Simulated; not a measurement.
Defect: Zr-vacancy pair (Zr on one host Cu site, one Cu site vacant) in fcc Cu, neutral cell. The step: the Zr atom itself jumps into the vacancy (Zr-vacancy distance between ideal sites 2.57 Å throughout); the atom moves 1.95 Å along (0.00, 0.38, 0.38) of the unit cell; the moving atom starts with neighbours 4 Cu at 2.60, 2 Cu at 2.65, 4 Cu at 2.74, Cu at 2.84, 2 Cu at 3.33 Å and ends with 4 Cu at 2.60, 2 Cu at 2.65, 4 Cu at 2.74, Cu at 2.84, 2 Cu at 3.33 Å. DFT values are from the program (plane-wave PAW, 420 eV unless said) in a cell of 32 host sites, spin-restricted, static, with no finite-size correction. Forms of the defect that were not tried may lie lower. For the PBE band: the saddle point's order was not checked, and it lies on a symmetry element of the cell, where a band can be held. The 2×2×2 mesh is too coarse for this barrier: at the same geometries, PBE falls from 0.38 to 0.18 eV on the 4×4×4 mesh, which was not itself checked against a denser one. The r2SCAN value was run only on the coarse mesh, so compare it with PBE on that mesh and don't take it as a converged barrier.

```csv
Level,Forward barrier (eV),Cost of the band or of the saddle's single point
"CHGNet universal potential (has no charge state), its own band",0.19,-
"PBE, a 2×2×2 k-point mesh shifted by half a step, band relaxed",0.38,roughly 22 core-minutes
"PBE, a 4×4×4 k-point mesh shifted by half a step, same geometries",0.18,roughly 10 core-minutes
"r2SCAN at 500 eV, a 2×2×2 k-point mesh shifted by half a step, same geometries",0.38,about 3 core-minutes (a rough figure)
```

The program is a first-principles code.
